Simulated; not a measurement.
Base system: SnS₂ in the CdI2 type structure (space group P-3m1, No. 164; a = 3.669 Å, c = 5.806 Å; layered, stacked along the Cartesian z axis). Axes: x lies along a and z along c of the hexagonal cell.

The values are results of plane-wave PAW DFT at the PBE-D3(BJ) level (unnamed code 420 eV), without spin-orbit coupling, not measurements.

Before the change:

- Band gap = 1.27 eV
- Smallest direct gap = 1.70 eV

Now apply this change: the cell is compressed by 3.01 % along y with no lateral relaxation; the atoms relax in the strained cell.

What happens to the band gap and smallest direct gap?

The band gap drops by 0.10 eV, from 1.27 eV to 1.17 eV; the smallest direct gap increases by 0.22 eV, from 1.70 eV to 1.92 eV.

Gaps are Kohn–Sham eigenvalue differences; semilocal functionals usually give less than the measured gap. Whether these cells are dynamically stable was not tested.
